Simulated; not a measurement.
Start from V3Ge in the A15 (Cr3Si type) structure (space group Pm-3n, No. 223; a = 4.7380 Å; weakly magnetic (sensitive to the mesh)).

Calculations: unnamed code, r2SCAN, PAW, cutoff 500 eV, scalar-relativistic without spin-orbit coupling, earlier PAW set.

Before the change:

- Pressure: 0.0 GPa

One thing is altered: the cell is scaled by 1.0390 in all directions, atoms relaxed at fixed cell.

Question: What does the calculation give for the energy relative to the base after the change?

Answer: The energy grows by 99 meV/atom.

Question: Predict the new pressure.

Answer: The pressure goes from zero to -17.8 GPa.

The magnetic state is the one reached from the starting moments; the real material's order can differ, and small cells can't hold many antiferromagnetic ones. The cells carry an imposed strain or load. Whether these cells are dynamically stable was not tested.
